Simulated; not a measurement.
Surface energy of the (10-13) surface of hcp Tl in its 1x1 cell, outermost plane spacing 0.27 Å in the ideal cut, worked from total energies, which count from the potentials' own zero.

Method: PBEsol, at the PBE geometry (plane waves to 420 eV, PAW).

Model: 14-atom slab, 9.9 Å thick at the start (thin: gaps and levels are the slab's own), 11x4x1 mesh, Fermi-Dirac 0.1 eV, dipole correction, single point; on the structure that PBE left under its start's symmetry; no spin, no spin-orbit, no U.

```
quantity                                               value
-------------------------------------------  ---------------
slab, Tl14                                   -158137.2214 eV
bulk cell, Tl2, on the slab's in-plane mesh   -22591.3013 eV
area of one face                                   38.973 Å²
```

What surface energy follows, as the mean over the slab's two faces?

the slab holds N = 7 bulk cells, so E(slab) − N·E(bulk) = 1.888 eV. Divided by 2A = 77.95 Å² this is 24.2 meV/Å², and with 1 eV/Å² = 16.02 J/m², γ = 0.39 J/m².
